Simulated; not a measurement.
**What uniaxial strain ε_zz = −1.00 % does to PbF2**

The reference is PbF₂ in the fluorite structure (space group Fm-3m, No. 225; a = 6.001 Å). Axes: x, y, z lie along the cube axes.

Now apply this change: uniaxial strain ε_zz = −1.00 %, all other strain components held at zero, atoms relaxed at fixed cell.

Level of theory: DFT with PBE, PAW potentials and a 420 eV plane-wave cutoff, no spin-orbit coupling. Γ-centred 10×10×10 mesh, Fermi–Dirac width 0.05 eV.

| quantity | base | changed | shift |
|---|---|---|---|
| space group | Fm-3m (No. 225) | I4/mmm (No. 139) | – |
| energy relative to the base (free energy F) | 0 meV/atom | +0.6 meV/atom | +0.6 meV/atom |
| pressure (mean of the normal stresses, compression positive) | 0.00 GPa | 0.68 GPa | +0.68 GPa |
| band gap | 4.42 eV | 4.38 eV | -0.04 eV |
| gap character | – | indirect, P → M | – |
| smallest direct gap | 4.56 eV | 4.56 eV | -0.007 eV |
| stress (xx, yy, zz, yz, xz, xy; compression positive) | – | (0.50, 0.50, 1.04, 0.00, 0.00, 0.00) GPa | – |

Cost of the whole job for the changed cell (relaxation, final SCF and bands): about 19 core-seconds (a rough figure).

With Pb present, leaving out spin-orbit coupling can change the band edges. Whether these cells are dynamically stable was not tested. Labels are those of the standard path for the cell's own space group.
